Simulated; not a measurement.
Consider this model of amorphous Al28O44Si.

```yaml
crystal:
  lattice:
    - [9.36296, 0.03936, -0.20521]
    - [0.03936, 9.41868, 0.11699]
    - [-0.20521, 0.11699, 8.89825]
  atoms:
    - { symbol: Al, position: [0.81897, 0.16032, 0.41287] }
    - { symbol: Al, position: [0.70524, 0.10865, 0.03680] }
    - { symbol: Al, position: [0.20054, 0.69055, 0.93339] }
    - { symbol: Al, position: [0.37824, 0.57702, 0.71658] }
    - { symbol: Al, position: [0.79997, 0.87098, 0.57015] }
    - { symbol: Al, position: [0.57718, 0.07684, 0.67396] }
    - { symbol: Al, position: [0.74343, 0.60541, 0.66764] }
    - { symbol: Al, position: [0.00869, 0.69263, 0.47223] }
    - { symbol: Al, position: [0.36482, 0.23396, 0.38675] }
    - { symbol: Al, position: [0.21829, 0.51569, 0.25324] }
    - { symbol: Al, position: [0.50444, 0.61023, 0.39475] }
    - { symbol: Al, position: [0.32401, 0.29480, 0.05103] }
    - { symbol: Al, position: [0.47797, 0.61149, 0.06186] }
    - { symbol: Al, position: [0.03719, 0.33807, 0.41651] }
    - { symbol: Al, position: [0.89223, 0.22600, 0.74370] }
    - { symbol: Al, position: [0.33518, 0.86515, 0.54176] }
    - { symbol: Al, position: [0.82723, 0.65296, 0.00413] }
    - { symbol: Al, position: [0.14991, 0.00783, 0.38232] }
    - { symbol: Al, position: [0.47021, 0.97643, 0.23244] }
    - { symbol: Al, position: [0.60471, 0.38807, 0.87722] }
    - { symbol: Al, position: [0.24972, 0.00976, 0.00141] }
    - { symbol: Al, position: [0.71114, 0.80841, 0.23115] }
    - { symbol: Al, position: [0.71650, 0.39815, 0.21975] }
    - { symbol: Al, position: [0.59434, 0.35038, 0.56109] }
    - { symbol: Al, position: [0.95932, 0.97928, 0.15815] }
    - { symbol: Al, position: [0.01984, 0.51682, 0.79084] }
    - { symbol: Al, position: [0.96506, 0.32953, 0.07812] }
    - { symbol: Al, position: [0.53207, 0.85842, 0.87790] }
    - { symbol: O, position: [0.15868, 0.37777, 0.12412] }
    - { symbol: O, position: [0.90668, 0.29166, 0.27286] }
    - { symbol: O, position: [0.53586, 0.79131, 0.31274] }
    - { symbol: O, position: [0.15606, 0.80246, 0.41722] }
    - { symbol: O, position: [0.14590, 0.99204, 0.16400] }
    - { symbol: O, position: [0.41688, 0.92560, 0.04266] }
    - { symbol: O, position: [0.67037, 0.29232, 0.04771] }
    - { symbol: O, position: [0.63683, 0.73734, 0.03057] }
    - { symbol: O, position: [0.63263, 0.02839, 0.87392] }
    - { symbol: O, position: [0.45801, 0.92829, 0.69161] }
    - { symbol: O, position: [0.28519, 0.64216, 0.11872] }
    - { symbol: O, position: [0.85395, 0.49641, 0.12110] }
    - { symbol: O, position: [0.96252, 0.05758, 0.77575] }
    - { symbol: O, position: [0.19146, 0.99468, 0.60222] }
    - { symbol: O, position: [0.66451, 0.00552, 0.20348] }
    - { symbol: O, position: [0.97945, 0.82490, 0.63733] }
    - { symbol: O, position: [0.58617, 0.54175, 0.22419] }
    - { symbol: O, position: [0.67251, 0.29065, 0.38428] }
    - { symbol: O, position: [0.41107, 0.69697, 0.87263] }
    - { symbol: O, position: [0.41072, 0.18441, 0.20058] }
    - { symbol: O, position: [0.39405, 0.67976, 0.54843] }
    - { symbol: O, position: [0.97306, 0.34978, 0.86903] }
    - { symbol: O, position: [0.00718, 0.64638, 0.93119] }
    - { symbol: O, position: [0.73002, 0.53465, 0.85388] }
    - { symbol: O, position: [0.69807, 0.26454, 0.73198] }
    - { symbol: O, position: [0.93009, 0.26270, 0.55494] }
    - { symbol: O, position: [0.07897, 0.52354, 0.38554] }
    - { symbol: O, position: [0.17780, 0.21337, 0.40181] }
    - { symbol: O, position: [0.26396, 0.17541, 0.91985] }
    - { symbol: O, position: [0.47352, 0.20285, 0.55438] }
    - { symbol: O, position: [0.72429, 0.04107, 0.54548] }
    - { symbol: O, position: [0.94783, 0.02338, 0.35607] }
    - { symbol: O, position: [0.89510, 0.12944, 0.04848] }
    - { symbol: O, position: [0.87345, 0.81637, 0.11929] }
    - { symbol: O, position: [0.64396, 0.53165, 0.51770] }
    - { symbol: O, position: [0.92584, 0.56437, 0.62149] }
    - { symbol: O, position: [0.20082, 0.56203, 0.77385] }
    - { symbol: O, position: [0.82228, 0.76026, 0.40792] }
    - { symbol: O, position: [0.70241, 0.78118, 0.70623] }
    - { symbol: O, position: [0.35543, 0.99203, 0.38757] }
    - { symbol: O, position: [0.48754, 0.42812, 0.71267] }
    - { symbol: O, position: [0.16775, 0.87766, 0.87441] }
    - { symbol: O, position: [0.36848, 0.44437, 0.36681] }
    - { symbol: O, position: [0.44197, 0.43373, 0.98881] }
    - { symbol: Si, position: [0.07574, 0.94589, 0.72149] }
```

Methods: PBE, scalar-relativistic without spin-orbit coupling; r2SCAN, scalar-relativistic without spin-orbit coupling; HSE06, scalar-relativistic without spin-orbit coupling. Neutral PBE cell, which sets geometry, pressure and energy: sampling: a 2×2×2 Γ-centred mesh; Fermi-Dirac width 0.02 eV; no spin polarisation. Exact exchange is cut at the faces of this 9 Å cell, which leaves hybrid gaps a finite-size error.

A CHGNet melt-quench gave the starting glass, which DFT then relaxed. O atoms were pushed apart during the dynamics, to hinder bonds among them. The hot cell started wider than the set density and was brought back towards it in steps. It is the lowest in DFT energy of 2 quenches. It is a model cell: composition and starting density were chosen by hand, and all elements were melted together. No dispersion term was used. Cooling ran many orders faster than in experiment, which tends to leave more defects and strain. One small periodic cell is one sample of the glass; other quenches scatter about these values. Volume and shape were free in the relaxation.

Question: Give the pressure, the energy against reference phases and the spacing of the highest filled and lowest empty levels.

Answer: 
- Pressure on a 2×2×2 Γ-centred mesh = 0.04 GPa
- Largest force and stress component on that mesh (the relaxation ran on the zone centre alone) = 0.03 eV/Å and 0.1 GPa
- Energy relative to corundum + alpha cristobalite (lowest mix at this level among the phases computed, not always the ambient ones) = 0.162 eV/atom
- Level gap on a 2×2×2 Γ-centred mesh (PBE) = 3.49 eV
- Level gap at the zone centre (PBE) = 3.50 eV
- Level gap at the zone centre (r2SCAN) = 4.16 eV
- Level gap at the zone centre (HSE06) = 5.22 eV
- Distance between the nearest levels spread over more than a fifth of the atoms or a third of the atoms of their main element (six at least) (PBE, zone centre) = 3.89 eV

Question: At PBE and the zone centre, how localised are the states just below and above the Fermi level (participation number: the atoms over which a state spreads)?

Answer: The highest filled state is spread over 2.2 atoms' worth, largest on O32, with weights by element (charge in smoothed Voronoi cells) O 0.95, Al 0.04, Si 0.01. The lowest empty state is spread over 66.8 atoms' worth, largest on Al10, with weights by element (charge in smoothed Voronoi cells) O 0.59, Al 0.41, Si 0.01.

At PBE the levels at the filled edge of the gap are localised (band-tail or defect states), and the nearest spread-out levels lie 3.9 eV apart at the zone centre.

Neighbours within Al-Al 2.66 Å, Al-O 2.46 Å, Al-Si 2.55 Å, O-O 1.58 Å, O-Si 2.12 Å, Si-Si 2.60 Å count as bonded. Two cations that share two anions don't count as bonded, nor two that share one unless they lie closer than Al-Al 2.59 Å, Al-Si 2.48 Å, Si-Si 2.38 Å.

Added carriers, by PBE, scalar-relativistic without spin-orbit coupling on the zone centre alone. Charged cells keep the cell fixed and stand in a uniform background, with no image correction, at a width of 0.01 eV; where the count is odd the moment is locked at 1 μB, unless the neutral cell bore moments. Each starts from the undistorted neutral geometry alone. PBE's self-interaction favours spread-out carriers, so it can miss traps that a hybrid finds.

Question: What happens at PBE when the cell takes an extra electron and the atoms relax?

Answer: Relaxation lowers the charged cell by 0.02 eV. The largest moves are Al14 0.02 Å, O51 0.02 Å, Al26 0.02 Å, O30 0.01 Å. The level that holds the added charge spreads over 65.4 atoms' worth, most on Al10 (weight 0.03): a carrier spread over the cell. No bond crosses its cut-off with a change of over 0.15 Å (metal-metal contacts aside). Made neutral again at that geometry, the cell lies +0.02 eV from the neutral start.

Question: What happens at PBE when the cell takes a hole and the atoms relax?

Answer: Relaxation lowers the charged cell by 0.27 eV. The largest moves are O32 0.25 Å, Al16 0.25 Å, O42 0.23 Å, Al8 0.21 Å. The level that was emptied spreads over 2.3 atoms' worth, most on O32 (weight 0.65): a localised (trapped) carrier, which neighbours of that atom can share. Bonds broken: Al16-O32. Made neutral again at that geometry, the cell lies +0.90 eV from the neutral start.
